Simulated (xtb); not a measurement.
xtb 6.7.1, GFN2-xTB: Cu(NMe2)(k2OAc)(OH2)2 (CC1[O][Cu](<-[OH2])(<-[OH2])(<-[O]=1)[N](C)C), charge 0, multiplicity 2, 23 atoms. The geometry is a generated start, not checked to be a minimum at this level.

```yaml
run_flags: --grad
method: GFN2-xTB
"--acc": 1 (default)
"--etemp (K)": 300 (default)
basis_functions: 59
valence_electrons: 69
```

```xyz
23

Cu    -0.4086    -0.1319    -0.0598
N      0.2729    -1.8482    -0.3734
C      1.6489    -2.0819    -0.0429
C     -0.0862    -2.4273    -1.6350
H      1.8897    -3.1501    -0.1258
H      2.3245    -1.5400    -0.7209
H      1.8409    -1.7505     0.9762
H      0.4937    -1.9889    -2.4599
H      0.1174    -3.5057    -1.6339
H     -1.1441    -2.2615    -1.8232
C      0.9301     3.2211     1.5476
C      0.3810     1.9600     0.9345
O     -0.5963     1.3739     1.4615
O      0.8929     1.4935    -0.1153
H      1.3396     3.8677     0.7768
H      0.1519     3.7308     2.1085
H      1.7333     2.9465     2.2310
O     -1.5190     0.9912    -1.6416
H     -0.8389     1.6747    -1.7040
H     -2.2372     1.3251    -1.0940
O     -2.5214    -0.5477     0.7826
H     -2.3274     0.0778     1.4940
H     -2.3375    -1.4284     1.1172
```

Charge 0 and multiplicity 2 are set for this test and not shown to be the ground state. GFN-xTB has no spin term: --uhf 1 sets the occupations alone.

One run each on 1 thread. Values of broydamp tried: 0.02, 0.05, 0.1, 0.2, 0.4 (default), 0.6, 0.8, 1.

**Question.** Which value of broydamp needs the fewest SCC iterations, and what happens away from it?

**Answer.** Fewest SCC iterations, within one of each other: 0.2 with 16, 0.4 (default) with 15, 0.6 with 16, 0.8 with 15, 1 with 16. The count rises to 30 at 0.02. All converge to one solution.

```
broydamp       SCC iterations            end
-------------  --------------  -------------
0.02                       30  same solution
0.05                       25  same solution
0.1                        21  same solution
0.2                        16  same solution
0.4 (default)              15  same solution
0.6                        16  same solution
0.8                        15  same solution
1                          16  same solution
```
